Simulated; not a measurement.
Relaxation of cell and atoms of Sb2Se3 (Pnma, 20 atoms in the cell) at several settings

```
Sb2Se3
1.0
   12.48569     0.00000     0.00000
    0.00000     4.04158     0.00000
    0.00000     0.00000    11.83077
Sb Se
8 12
Direct
  0.14032   0.75000   0.03809
  0.85968   0.25000   0.96191
  0.35968   0.25000   0.53809
  0.64032   0.75000   0.46191
  0.03381   0.25000   0.32959
  0.96619   0.75000   0.67041
  0.46619   0.75000   0.82959
  0.53381   0.25000   0.17041
  0.94835   0.75000   0.12753
  0.05165   0.25000   0.87247
  0.55165   0.25000   0.62753
  0.44835   0.75000   0.37247
  0.20533   0.25000   0.19210
  0.79467   0.75000   0.80790
  0.29467   0.75000   0.69210
  0.70533   0.25000   0.30790
  0.62735   0.75000   0.05410
  0.37265   0.25000   0.94590
  0.87265   0.25000   0.55410
  0.12735   0.75000   0.44590
```

Base: PBE, PAW files run with an electronic-structure code. Its settings: kpoints.mp_grid.grid = 1 3 1; hamiltonian.xc = pbe; hamiltonian.pseudopotentials = {kind: paw} (the program's default PAW files); scf.occupations.method = fixed. Starting volume 29.85 Å³ per atom. The k-mesh is coarse, with a single point along a and c, and wasn't converged: the relaxed cell lengths, c above all, can carry a mesh error as large as the differences between the rows, so they don't show what either functional gives on a dense mesh.

Each line gives the change from the base single point and the result:

- hamiltonian.dispersion: default → d3bj; relax: default → cell and atoms [DFT, PBE-D3BJ, plane waves, PAW files]: pressure -0.01 GPa; largest force (vector length) 0.002 eV/Å; final cell a = 11.8868 Å, b = 4.0097 Å, c = 11.1867 Å, α = β = γ = 90.00°; final volume per atom 26.66 Å³; relaxation steps 9.
- hamiltonian.xc: pbe → lda; relax: default → cell and atoms [DFT, LDA (PW92), plane waves, PAW files made with PBE]: pressure 0.00 GPa; largest force (vector length) 0.001 eV/Å; final cell a = 11.7686 Å, b = 3.9739 Å, c = 11.0421 Å, α = β = γ = 90.00°; final volume per atom 25.82 Å³; relaxation steps 9.

The starting cell comes from a database of computed structures (which also holds hypothetical and non-ambient phases and stackings), without a prior relaxation at this level. Its lattice was rescaled by a random factor within 2.5 % of one. The program's pressure includes its estimate of the finite-basis (Pulay) stress.

Left out of this page: 1 run of the series outside the window shown, repeating another row's setting, or not comparable.

Keys are those of the program.
